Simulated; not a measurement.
The parent structure is SnO$_{2}$ in the rutile structure (space group P4_2/mnm, No. 136; a = 4.7685 Å, c = 3.2114 Å).

The change: every Sn is replaced by Pb, then cell and atoms are relaxed.

Levels (PAW, earlier PAW set): PBEsol (420 eV, no SOC); PBEsol+SOC (420 eV, with spin-orbit coupling).

The geometry is relaxed with PBEsol.

- PBEsol pressure: 0.0 GPa

**Question.** Predict the pressure from PBEsol+SOC.

**Answer.** The pressure goes from zero to -0.4 GPa.

Single points use the geometry relaxed with PBEsol. The spin-orbit shifts are approximate. No phonon test of stability was made. The runs without spin-orbit coupling are not spin-polarised. Gaps under 0.05 eV, about the width of the smearing, are given as zero.
